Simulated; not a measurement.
Consider ZrS₂ in the CdI2 type structure (space group P-3m1, No. 164; layered, stacked along the Cartesian z axis).

```
ZrS2
1.0
    3.57808     0.00000     0.00000
   -1.78904     3.09871     0.00000
    0.00000     0.00000     5.54013
Zr S
1 2
Direct
  0.00000   0.00000   0.00000
  0.33333   0.66667   0.26473
  0.66667   0.33333   0.73527
```

Cartesian axes are those of the cell as printed.

Level of theory: Kohn–Sham DFT with the PBEsol-D3(BJ) functional, run with PAW and 420 eV plane waves, scalar-relativistic without spin-orbit coupling.

Strains are applied to the cell and any free atomic positions relax.

One change was made to it. Results:

The valence-band top at Γ (three highest levels, from the VBM) changes from 0.00, -0.35, -0.35 eV to 0.00, -0.32, -0.32 eV; the pressure (mean of the normal stresses, compression positive) goes from zero to -0.15 GPa.

Problem. Which of these changes matches the shifts?
A. uniaxial strain ε_zz = +3.00 %
B. uniaxial strain ε_zz = −0.50 %
C. uniaxial strain ε_zz = −3.00 %
D. uniaxial strain ε_zz = +0.50 %

Solution. D, uniaxial strain ε_zz = +0.50 %. For comparison, the valence-band top at Γ in the other runs: uniaxial strain ε_zz = −3.00 % gives 0.00, -0.56, -0.56 eV; uniaxial strain ε_zz = +3.00 % gives 0.00, -0.16, -0.16 eV; uniaxial strain ε_zz = −0.50 % gives 0.00, -0.39, -0.39 eV.

The levels and masses belong to the bands next to the band gap. Whether these cells are dynamically stable was not tested.
